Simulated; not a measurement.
The parent structure is InCuS$_{2}$ in the chalcopyrite structure (space group I-42d, No. 122; a = 5.577 Å, c = 11.234 Å). Axes: x, y, z lie along a, b, c of the conventional cell.

(Cell as relaxed with PBE.)

Levels (PAW): PBE (420 eV, scalar-relativistic without spin-orbit coupling); r2SCAN (500 eV, no spin-orbit coupling).

Each level relaxes its own structure.

```
base                      PBE    r2SCAN
-------------------  --------  --------
volume per atom      21.84 Å³  21.21 Å³
lattice parameter a   5.577 Å   5.522 Å
band gap                 zero   0.36 eV
```

Perturbation: compressive biaxial strain of 3.59 % in the plane normal to [001], as in epitaxy on a mismatched substrate; the out-of-plane cell vector and the atoms relax.

```json
[
 {"quantity": "volume per atom", "PBE": "21.22 Å³", "r2SCAN": "20.64 Å³"},
 {"quantity": "energy relative to the base (free energy F)", "PBE": "+13 meV/atom", "r2SCAN": "+13 meV/atom"},
 {"quantity": "band gap", "PBE": "zero", "r2SCAN": "0.36 eV"}
]
```

PBE's volume per atom lies 0.58 Å³ above r2SCAN's (2.8 %); they disagree on the band gap; the two agree on the energy relative to the base. Neither level is exact; r2SCAN is the comparison here, not a measurement.

The mesh was chosen for an insulator and is coarse for the gapless case. Whether these cells are dynamically stable was not tested. The final runs are not spin-polarised. Gaps under 0.05 eV, about the width of the smearing, are given as zero. A zero or small gap of InCuS2 can be the functional's error rather than a property of the material.
